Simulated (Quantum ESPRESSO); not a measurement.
**Worked example: self-consistent single point of Mg₁₄ZnSi (Amm2, 16 atoms in the cell) in Quantum ESPRESSO**

Method: PBEsol, SSSP 1.1.2 efficiency (PBE) pseudopotentials (plane waves; Quantum ESPRESSO 7.5).

The input file:

```fortran
&CONTROL
  calculation = 'scf',
  prefix = 'scf',
  outdir = './tmp/',
  pseudo_dir = './',
  verbosity = 'high',
  tprnfor = .true.,
  tstress = .true.,
/
&SYSTEM
  ibrav = 0,
  nat = 16,
  ntyp = 3,
  ecutwfc = 50,
  ecutrho = 400,
  occupations = 'smearing',
  smearing = 'marzari-vanderbilt',
  degauss = 0.019992,
  input_dft = 'pbesol',
/
&ELECTRONS
  conv_thr = 1.0d-10,
/
ATOMIC_SPECIES
Mg    24.3050  Mg.pbe-n-kjpaw_psl.0.3.0.UPF
Zn    65.3800  Zn_pbe_v1.uspp.F.UPF
Si    28.0850  Si.pbe-n-rrkjus_psl.1.0.0.UPF
CELL_PARAMETERS {angstrom}
  10.26067000     0.00000000     0.00000000
   0.00000000     3.13289500     5.38163000
   0.00000000    -3.13289500     5.38163000
ATOMIC_POSITIONS {crystal}
Mg    0.00000000    0.16502000    0.16502000
Mg    0.00000000    0.66566000    0.66566000
Mg    0.50000000    0.16503000    0.66369000
Mg    0.50000000    0.66369000    0.16503000
Mg    0.00000000    0.16643000    0.66819000
Mg    0.00000000    0.66819000    0.16643000
Mg    0.25938000    0.33596000    0.83556000
Mg    0.74062000    0.83556000    0.33596000
Mg    0.74062000    0.33596000    0.83556000
Mg    0.25938000    0.83556000    0.33596000
Mg    0.25021000    0.33201000    0.33201000
Mg    0.74979000    0.33201000    0.33201000
Mg    0.25218000    0.83156000    0.83156000
Mg    0.74782000    0.83156000    0.83156000
Zn    0.50000000    0.16839000    0.16839000
Si    0.50000000    0.66741000    0.66741000
K_POINTS {automatic}
3 6 6  0 0 0
```

Output (repeated stretches shortened):

```
     file Mg.pbe-n-kjpaw_psl.0.3.0.UPF: wavefunction(s)  3S renormalized

     Message from routine setup:
     using ibrav=0 with symmetry is DISCOURAGED, use correct ibrav instead
     G-vector sticks info
     --------------------
     sticks:   dense  smooth     PW     G-vecs:    dense   smooth      PW
     Sum        7257    3639   1035               315511   111549   16797

     bravais-lattice index     =            0
     lattice parameter (alat)  =      19.3899  a.u.
     unit-cell volume          =    2334.8662 (a.u.)^3
     number of atoms/cell      =           16
     number of atomic types    =            3
     number of electrons       =        52.00
     number of Kohn-Sham states=           31
     kinetic-energy cutoff     =      50.0000  Ry
     charge density cutoff     =     400.0000  Ry
     scf convergence threshold =      1.0E-10
     mixing beta               =       0.7000
     number of iterations used =            8  plain     mixing
     Exchange-correlation= PBESOL
                           (   1   4  10   8   0   0   0)

     crystal axes: (cart. coord. in units of alat)
               a(1) = (   1.000000   0.000000   0.000000 )
               a(2) = (   0.000000   0.305330   0.524491 )
               a(3) = (   0.000000  -0.305330   0.524491 )

     reciprocal axes: (cart. coord. in units 2 pi/alat)
               b(1) = (  1.000000  0.000000 -0.000000 )
               b(2) = ( -0.000000  1.637570  0.953305 )
               b(3) = (  0.000000 -1.637570  0.953305 )

     ./Mg.pbe-n-kjpaw_psl.0.3.0.UPF
     Pseudo is Projector augmented-wave + core cor, Zval =  2.0
     Shape of augmentation charge: PSQ
     Using radial grid of 1129 points,  4 beta functions with:
     Q(r) pseudized with 0 coefficients

     ./Zn_pbe_v1.uspp.F.UPF
     Pseudo is Ultrasoft, Zval = 20.0
     Using radial grid of  943 points,  6 beta functions with:
   [... lines left out ...]
         9        Mg     tau(   9) = (  0.7406200  0.3359600  0.8355600  )
        10        Mg     tau(  10) = (  0.2593800  0.8355600  0.3359600  )
        11        Mg     tau(  11) = (  0.2502100  0.3320100  0.3320100  )
        12        Mg     tau(  12) = (  0.7497900  0.3320100  0.3320100  )
        13        Mg     tau(  13) = (  0.2521800  0.8315600  0.8315600  )
        14        Mg     tau(  14) = (  0.7478200  0.8315600  0.8315600  )
        15        Zn     tau(  15) = (  0.5000000  0.1683900  0.1683900  )
        16        Si     tau(  16) = (  0.5000000  0.6674100  0.6674100  )

     number of k points=    26  Marzari-Vanderbilt smearing, width (Ry)=  0.0200
                       cart. coord. in units 2pi/alat
        k(    1) = (   0.0000000   0.0000000   0.0000000), wk =   0.0185185
        k(    2) = (   0.0000000  -0.2729283   0.1588842), wk =   0.0740741
        k(    3) = (   0.0000000  -0.5458567   0.3177683), wk =   0.0740741
   [... 23 lines left out ...]

     Dense  grid:   315511 G-vectors     FFT dimensions: ( 125,  75,  75)

     Smooth grid:   111549 G-vectors     FFT dimensions: (  90,  54,  54)

     Initial potential from superposition of free atoms

     starting charge      51.9864, renormalised to      52.0000
     Self-consistent Calculation

     iteration #  1     ecut=    50.00 Ry     beta= 0.70
     Davidson diagonalization with overlap

---- Real-time Memory Report at c_bands before calling an iterative solver
          1060 MiB given to the printing process from OS
           356 MiB allocation reported by mallinfo(arena+hblkhd)
------------------
     ethr =  1.00E-02,  avg # of iterations =  2.2

     Threshold (ethr) on eigenvalues was too large:
     Diagonalizing with lowered threshold

     Davidson diagonalization with overlap

---- Real-time Memory Report at c_bands before calling an iterative solver
          1265 MiB given to the printing process from OS
           375 MiB allocation reported by mallinfo(arena+hblkhd)
------------------
     ethr =  3.92E-04,  avg # of iterations =  2.2

     total energy              =    -930.87300304 Ry
     estimated scf accuracy    <       0.19785729 Ry

     iteration #  2     ecut=    50.00 Ry     beta= 0.70
     Davidson diagonalization with overlap

   [... lines left out ...]
     estimated scf accuracy    <       0.35157225 Ry

   [... 8 blocks of this kind left out ...]

     iteration # 12     ecut=    50.00 Ry     beta= 0.70
     Davidson diagonalization with overlap

---- Real-time Memory Report at c_bands before calling an iterative solver
          1313 MiB given to the printing process from OS
           429 MiB allocation reported by mallinfo(arena+hblkhd)
------------------
     c_bands:  1 eigenvalues not converged
     ethr =  3.65E-12,  avg # of iterations =  6.5

     total energy              =    -930.96150529 Ry
     estimated scf accuracy    <          1.1E-10 Ry

     iteration # 13     ecut=    50.00 Ry     beta= 0.70
     Davidson diagonalization with overlap

---- Real-time Memory Report at c_bands before calling an iterative solver
          1313 MiB given to the printing process from OS
           429 MiB allocation reported by mallinfo(arena+hblkhd)
------------------
     c_bands:  1 eigenvalues not converged
     ethr =  2.06E-13,  avg # of iterations = 12.4
     End of self-consistent calculation

          k = 0.0000 0.0000 0.0000 ( 13973 PWs)   bands (ev):

  -121.7096 -75.8734 -75.8724 -75.8641  -4.0649  -2.6898  -2.6689  -2.6587
    -2.6555  -2.6499  -2.0397  -1.5130   0.0266   1.3914   1.4524   1.8064
     2.0044   2.1608   2.2592   2.6831   2.8359   2.8560   2.9025   3.0794
     3.2104   3.2114   3.2602   3.7292   3.9244   4.0182   4.0320

     occupation numbers
     1.0000   1.0000   1.0000   1.0000   1.0000   1.0000   1.0000   1.0000
     1.0000   1.0000   1.0000   1.0000   1.0000   1.0000   1.0000   1.0000
     1.0000   1.0000   1.0000   1.0000   1.0000   1.0000   1.0000   1.0000
     1.0000   1.0000   1.0000   1.0187   1.0767   1.0759   1.0701

          k = 0.0000-0.2729 0.1589 ( 13954 PWs)   bands (ev):

  -121.7096 -75.8733 -75.8724 -75.8641  -3.9634  -2.6814  -2.6655  -2.6574
    -2.6570  -2.6531  -1.9436  -1.3684  -0.5009   0.9782   1.0236   1.7345
     1.7886   2.0182   2.2948   2.3207   2.5560   2.7616   2.7825   2.8407
     3.1723   3.5100   4.1763   4.3246   4.4996   4.6334   5.1237

     occupation numbers
     1.0000   1.0000   1.0000   1.0000   1.0000   1.0000   1.0000   1.0000
     1.0000   1.0000   1.0000   1.0000   1.0000   1.0000   1.0000   1.0000
     1.0000   1.0000   1.0000   1.0000   1.0000   1.0000   1.0000   1.0000
     1.0000   1.0009   0.8775   0.4893   0.1303   0.0284   0.0000

   [... 24 blocks of this kind left out ...]

     the Fermi energy is     4.3585 ev

!    total energy              =    -930.96150530 Ry
     estimated scf accuracy    <          3.0E-11 Ry
     smearing contrib. (-TS)   =      -0.00010120 Ry
     internal energy E=F+TS    =    -930.96140409 Ry

     The total energy is F=E-TS. E is the sum of the following terms:
     one-electron contribution =    -625.06096780 Ry
     hartree contribution      =     325.64121518 Ry
     xc contribution           =     -69.86217201 Ry
     ewald contribution        =    -135.42836937 Ry
     one-center paw contrib.   =    -426.25111009 Ry
      -> PAW hartree energy AE =      11.67852154 Ry
      -> PAW hartree energy PS =     -11.65086043 Ry
   [... lines left out ...]
     atom    4 type  1   force =     0.00000000   -0.00024045   -0.00243837
     atom    5 type  1   force =     0.00000000    0.00056004    0.00016520
     atom    6 type  1   force =     0.00000000   -0.00056004    0.00016520
     atom    7 type  1   force =     0.00773173   -0.00051536    0.00010726
     atom    8 type  1   force =    -0.00773173    0.00051536    0.00010726
     atom    9 type  1   force =    -0.00773173   -0.00051536    0.00010726
     atom   10 type  1   force =     0.00773173    0.00051536    0.00010726
     atom   11 type  1   force =     0.00441186    0.00000000    0.00046613
     atom   12 type  1   force =    -0.00441186    0.00000000    0.00046613
     atom   13 type  1   force =     0.00471808    0.00000000    0.00121026
     atom   14 type  1   force =    -0.00471808    0.00000000    0.00121026
     atom   15 type  2   force =     0.00000000    0.00000000    0.00109935
     atom   16 type  3   force =     0.00000000    0.00000000    0.00044725

     Total force =     0.018490     Total SCF correction =     0.000011

          total   stress  (Ry/bohr**3)                   (kbar)     P=      -10.96
  -0.00013912   0.00000000   0.00000000          -20.47        0.00        0.00
   0.00000000  -0.00003943   0.00000000            0.00       -5.80        0.00
   0.00000000   0.00000000  -0.00004492            0.00        0.00       -6.61

   JOB DONE.
```

The run converged in 13 iterations, but with the default 31 bands. At Γ even the highest of them lies below the Fermi level and is filled, so further occupied states may be missing there, and the energy and Fermi level may be slightly off. Check with a larger `nbnd`.

The starting cell comes from a database of computed structures (which also holds hypothetical and non-ambient phases and stackings), without a prior relaxation at this level.

Cost on one core of a shared machine: roughly 10 min.
